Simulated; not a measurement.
A 193-atom cell of H interstitial started at a bond centre in wurtzite AlN, charge 0, off equilibrium (a step of a relaxation). Computed with PBE, PAW (plane waves to 420 eV). Γ-point k-points, spin-polarised from a moment of 1 μB, which was not kept: the relaxation ended without a moment, though the number of electrons is odd. The relaxation began from the geometry relaxed at the charge before, with small random moves. Other starts of this defect can end lower.

```
193
Lattice="12.521 0.000 0.000 0.000 10.844 0.000 0.000 0.000 15.054" Properties=species:S:1:pos:R:3 pbc="T T T"
Al     0.012     1.797     4.165
Al    -0.001     3.736     2.419
Al     1.675     0.837     2.410
Al     1.577     4.508     4.992
N      0.002     1.805     2.058
N     -0.007     3.637     4.339
N      1.604     0.904     4.327
N      1.588     4.539     1.880
Al    -0.009     1.829    10.068
Al    -0.006     3.661     7.594
Al     1.630     0.866     7.605
Al     1.575     4.522    10.046
N     -0.020     1.812     7.172
N     -0.006     3.612     9.489
N      1.591     0.890     9.471
N      1.571     4.519     6.935
Al     0.002     1.807    15.073
Al     0.002     3.615    12.554
Al     1.565     0.902    12.554
Al     1.584     4.532    15.021
N     -0.002     1.804    11.971
N     -0.002     3.608    14.493
N      1.559     0.905    14.488
N      1.563     4.514    11.960
Al     0.000     7.231     5.006
Al     0.001     9.024     2.492
Al     1.576     6.340     2.501
Al     1.560     9.925     5.013
N     -0.001     7.221     1.906
N      0.002     9.039     4.406
N      1.564     6.326     4.412
N      1.575     9.905     1.873
Al    -0.001     7.232    10.027
Al     0.001     9.025     7.520
Al     1.567     6.328     7.516
Al     1.567     9.929    10.049
N      0.004     7.242     6.924
N     -0.001     9.039     9.445
N      1.561     6.323     9.434
N      1.580     9.948     6.926
Al     0.001     7.223    15.043
Al     0.002     9.027    12.537
Al     1.569     6.331    12.536
Al     1.568     9.918    15.021
N     -0.003     7.227    11.941
N      0.003     9.029    14.444
N      1.569     6.333    14.443
N      1.563     9.936    11.962
Al     3.116     1.804     4.987
Al     3.142     3.619     2.487
Al     4.714     0.899     2.493
Al     4.695     4.516     5.011
N      3.165     1.816     1.873
N      3.124     3.613     4.404
N      4.691     0.905     4.412
N      4.703     4.519     1.897
Al     3.140     1.807    10.050
Al     3.138     3.610     7.513
Al     4.704     0.903     7.519
Al     4.695     4.517    10.026
N      3.113     1.815     6.923
N      3.130     3.611     9.444
N      4.695     0.904     9.429
N      4.683     4.506     6.921
Al     3.151     1.813    15.020
Al     3.138     3.616    12.536
Al     4.706     0.899    12.531
Al     4.703     4.522    15.041
N      3.132     1.805    11.962
N      3.138     3.622    14.442
N      4.705     0.896    14.439
N      4.703     4.518    11.937
Al     3.133     7.227     5.012
Al     3.147     9.022     2.498
Al     4.700     6.322     2.500
Al     4.694     9.940     5.006
N      3.141     7.222     1.901
N      3.132     9.037     4.410
N      4.699     6.319     4.413
N      4.700     9.943     1.902
Al     3.133     7.227    10.026
Al     3.131     9.034     7.516
Al     4.690     6.319     7.515
Al     4.695     9.935    10.022
N      3.130     7.228     6.922
N      3.129     9.033     9.436
N      4.697     6.321     9.430
N      4.693     9.937     6.918
Al     3.139     7.226    15.037
Al     3.141     9.029    12.531
Al     4.701     6.323    12.531
Al     4.700     9.935    15.037
N      3.133     7.224    11.938
N      3.142     9.034    14.445
N      4.698     6.327    14.443
N      4.699     9.937    11.933
Al     6.259     1.806     5.008
Al     6.261     3.613     2.496
Al     7.811     0.904     2.494
Al     7.825     4.513     5.003
N      6.263     1.811     1.895
N      6.260     3.612     4.411
N      7.827     0.905     4.411
N      7.821     4.520     1.900
Al     6.263     1.808    10.020
Al     6.260     3.610     7.513
Al     7.825     0.905     7.512
Al     7.824     4.520    10.022
N      6.260     1.808     6.920
N      6.261     3.611     9.427
N      7.827     0.905     9.425
N      7.825     4.515     6.920
Al     6.259     1.806    15.037
Al     6.260     3.614    12.530
Al     7.820     0.899    12.528
Al     7.820     4.522    15.043
N      6.261     1.805    11.936
N      6.261     3.612    14.441
N      7.820     0.897    14.439
N      7.825     4.516    11.934
Al     6.258     7.227     5.005
Al     6.260     9.035     2.497
Al     7.820     6.320     2.496
Al     7.824     9.942     5.004
N      6.261     7.229     1.900
N      6.263     9.037     4.410
N      7.828     6.321     4.411
N      7.826     9.940     1.900
Al     6.263     7.226    10.019
Al     6.260     9.032     7.513
Al     7.822     6.326     7.512
Al     7.826     9.940    10.017
N      6.259     7.226     6.918
N      6.260     9.034     9.428
N      7.823     6.324     9.428
N      7.822     9.940     6.923
Al     6.260     7.227    15.039
Al     6.262     9.035    12.525
Al     7.823     6.326    12.532
Al     7.820     9.936    15.039
N      6.263     7.226    11.937
N      6.261     9.036    14.446
N      7.823     6.322    14.446
N      7.827     9.940    11.933
Al     9.399     1.816     5.022
Al     9.379     3.618     2.494
Al    10.848     0.846     2.401
Al    10.941     4.522     5.016
N      9.354     1.818     1.875
N      9.398     3.611     4.414
N     10.933     0.880     4.347
N     10.927     4.538     1.877
Al     9.382     1.810    10.042
Al     9.399     3.626     7.521
Al    10.919     0.864     7.588
Al    10.950     4.527    10.057
N      9.389     1.789     6.909
N      9.400     3.615     9.438
N     10.944     0.887     9.471
N     10.962     4.520     6.907
Al     9.370     1.816    15.019
Al     9.383     3.619    12.538
Al    10.956     0.903    12.549
Al    10.938     4.532    15.022
N      9.393     1.808    11.959
N      9.383     3.620    14.443
N     10.962     0.904    14.491
N     10.953     4.519    11.966
Al     9.385     7.229     5.010
Al     9.372     9.019     2.497
Al    10.942     6.341     2.501
Al    10.950     9.946     4.988
N      9.384     7.227     1.901
N      9.395     9.039     4.413
N     10.954     6.319     4.413
N     10.946     9.901     1.877
Al     9.389     7.227    10.024
Al     9.380     9.033     7.520
Al    10.952     6.334     7.518
Al    10.956     9.940    10.048
N      9.391     7.224     6.922
N      9.392     9.037     9.433
N     10.958     6.322     9.432
N     10.965     9.954     6.920
Al     9.386     7.229    15.041
Al     9.382     9.032    12.528
Al    10.955     6.333    12.533
Al    10.951     9.919    15.021
N      9.388     7.228    11.938
N      9.381     9.030    14.441
N     10.954     6.331    14.450
N     10.954     9.941    11.957
H      0.038     1.833     6.153
```

Problem. Which atoms (counted from 1) feel the largest forces, and how much energy is released by the end of this relaxation?

Solution. 
```json
[
 {"atom": "Al9", "Fx": "0.20", "Fy": "-0.64", "Fz": "-0.16", "size (eV/Å)": "0.69"},
 {"atom": "N7", "Fx": "0.00", "Fy": "-0.66", "Fz": "0.19", "size (eV/Å)": "0.69"},
 {"atom": "N157", "Fx": "0.29", "Fy": "0.30", "Fz": "0.41", "size (eV/Å)": "0.59"},
 {"atom": "N13", "Fx": "0.55", "Fy": "-0.15", "Fz": "0.08", "size (eV/Å)": "0.58"},
 {"atom": "N15", "Fx": "-0.40", "Fy": "0.18", "Fz": "0.36", "size (eV/Å)": "0.57"},
 {"atom": "Al11", "Fx": "-0.30", "Fy": "0.25", "Fz": "-0.34", "size (eV/Å)": "0.52"}
]
```
Relaxation lowers the energy by 0.13 eV.
